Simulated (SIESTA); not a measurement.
Band structure of HfC (P1, 2 atoms in the cell).

```yaml
crystal:
  lattice:
    - [0.00000, 2.31714, 2.31714]
    - [2.31714, 0.00000, 2.31714]
    - [2.31714, 2.31714, 0.00000]
  atoms:
    - { symbol: Hf, position: [0.99959, 0.00199, 0.00347] }
    - { symbol: C, position: [0.50041, 0.49801, 0.49654] }
```

Computed with GGA PBE, numerical atomic orbitals DZP, PseudoDojo PBE standard norm-conserving potentials (rewritten from UPF to PSML) in SIESTA 5.4.2.

Settings: XC.functional = GGA; XC.authors = PBE; potentials = PseudoDojo PBE standard; PAO.BasisSize = DZP; PAO.EnergyShift = 0.01 Ry; MeshCutoff = 300 Ry; kgrid.MonkhorstPack = 10 10 10; OccupationFunction = MP; OccupationMPOrder = 0; ElectronicTemperature = 100 meV; MaxSCFIterations = 150; SCF.Mixer.Method = Pulay; SCF.Mixer.Weight = 0.1; SCF.Mixer.History = 6.

The starting cell comes from a database of computed structures (which also holds hypothetical and non-ambient phases and stackings), without a prior relaxation at this level. Its atoms were displaced at random from the sites of space group no. 225. Spin-orbit coupling is off. Values carry the incompleteness of an atom-centred basis.

Levels in eV from the Fermi level, bands 5 to 10:
| point | 5 | 6 | 7 | 8 | 9 | 10 |
|---|---|---|---|---|---|---|
| Γ | -12.48 | 0.95 | 0.98 | 1.08 | 1.22 | 1.34 |
| X | -10.62 | -2.76 | -2.01 | -0.06 | -0.04 | 5.16 |
| W | -9.85 | -3.15 | -2.89 | -2.89 | 3.66 | 3.66 |
| K | -9.94 | -3.69 | -2.90 | -1.78 | 1.54 | 5.72 |
| L | -8.65 | -6.36 | -3.21 | -3.21 | 5.19 | 5.19 |
| U | -9.94 | -3.69 | -2.90 | -1.78 | 1.53 | 5.72 |

Bands cross the Fermi level along this path, so the cell is metallic at this level.

Higher empty bands are left out: an atom-centred basis made for the valence describes them poorly.
